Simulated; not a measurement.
Step 2 of the relaxation of Ru vacancy + N interstitial in hcp Ru, charge 0: positions (Å) and forces (eV/Å). All values below come from PBE, PAW (plane waves to 420 eV). 4×4×4 shifted k-points, no spin polarisation. The relaxation began from host sites. N started off centre in the vacancy, which leaves the cell without symmetry (P1). No random moves were made. Other starts of this defect can end lower.

```
48
Lattice="8.1639 0.0000 0.0000 0.0000 9.4268 0.0000 0.0000 0.0000 8.5860" Properties=species:S:1:pos:R:3:forces:R:3 pbc="T T T"
Ru    -0.0326     3.1467     3.2068   -0.2199    0.0074    0.0399
Ru     1.3567     0.7485     3.2122   -0.1097   -0.1599    0.0035
Ru     1.3470     3.9784     1.0364   -0.1192    0.1603    0.0157
Ru    -0.0259     1.5584     5.3974    0.1106    0.0375   -0.2794
Ru    -0.0216     3.1095     7.4939    0.0383    0.1918    0.1153
Ru     1.3218     0.7822     7.4970    0.1993   -0.0256    0.0886
Ru     1.3393     3.9320     5.3801    0.0359   -0.0095   -0.1346
Ru    -0.0014     6.2789     1.0750    0.0661   -0.1232   -0.0184
Ru    -0.0055     7.8780     3.2235    0.0658   -0.0266    0.0576
Ru     1.3641     5.5425     3.2420   -0.0182   -0.2493   -0.0174
Ru     1.3540     8.5714     1.0476    0.1397    0.3757    0.1726
Ru    -0.0136     6.2947     5.3705    0.0439   -0.0399   -0.0179
Ru    -0.0114     7.8709     7.5208   -0.0118   -0.1430   -0.0394
Ru     1.3603     5.5061     7.5015    0.0296    0.0000    0.0034
Ru     1.3561     8.6284     5.3958    0.0080    0.0630   -0.0798
Ru     2.7790     1.5322     1.0395    0.1091   -0.1476    0.0216
Ru     2.7475     3.1541     3.2435   -0.3155   -0.1409   -0.2865
Ru     4.1211     0.7640     3.2414   -0.1875    0.1482   -0.0423
Ru     4.1050     3.9553     1.0616   -0.1623   -0.2295    0.0546
Ru     2.7144     1.5477     5.3835    0.0041    0.0750   -0.1160
Ru     2.7103     3.1377     7.4701    0.0456    0.0579    0.1443
Ru     4.0873     0.7756     7.5065   -0.0027    0.0142    0.0032
Ru     4.0839     3.9214     5.3654    0.0114    0.0405    0.0385
Ru     2.7057     6.3022     1.0748    0.0221   -0.1865    0.0002
Ru     2.7186     7.8611     3.2287   -0.0532    0.0092   -0.0369
Ru     4.0902     5.5004     3.2213   -0.0731   -0.1145   -0.0110
Ru     4.0825     8.6387     1.0751   -0.1294    0.1497   -0.0379
Ru     2.7240     6.2891     5.3703   -0.0015   -0.0033   -0.0213
Ru     2.7268     7.8482     7.5104   -0.0028   -0.0622   -0.0228
Ru     4.0898     5.4997     7.5062   -0.0560    0.0288   -0.0108
Ru     4.0809     8.6349     5.3721   -0.0336    0.0031    0.0409
Ru     5.4343     1.5647     1.0642    0.0142    0.0873   -0.0307
Ru     5.4547     3.1359     3.2210   -0.0652    0.0850    0.0242
Ru     6.7817     0.7723     3.2361    0.1923    0.1324    0.0333
Ru     6.7405     3.9531     1.0440    0.3377   -0.0549    0.1785
Ru     5.4529     1.5688     5.3770   -0.0351   -0.0076   -0.0342
Ru     5.4485     3.1333     7.5121   -0.1508    0.0622   -0.0157
Ru     6.8313     0.8039     7.5285   -0.1212   -0.0621    0.0503
Ru     6.7878     3.9310     5.3902    0.0658   -0.0435   -0.0850
Ru     5.4795     6.2950     1.0726   -0.0714   -0.0635    0.0336
Ru     5.4482     7.8499     3.2227   -0.0266    0.0728   -0.0185
Ru     6.8113     5.4957     3.2296   -0.0012   -0.1402   -0.0160
Ru     6.8024     8.6573     1.0664    0.0475    0.0531    0.0082
Ru     5.4406     6.2839     5.3672    0.0367   -0.0478   -0.0140
Ru     5.4446     7.8582     7.5123   -0.0616   -0.0713   -0.0060
Ru     6.8074     5.5087     7.5028   -0.0599   -0.0303   -0.0231
Ru     6.8001     8.6491     5.3721    0.0091    0.0139   -0.0217
N      1.0778     2.1835     1.8781    0.4566    0.3136    0.3093
```

The cell's energy here lies 0.19 eV above the relaxed end, reached after 8 steps.
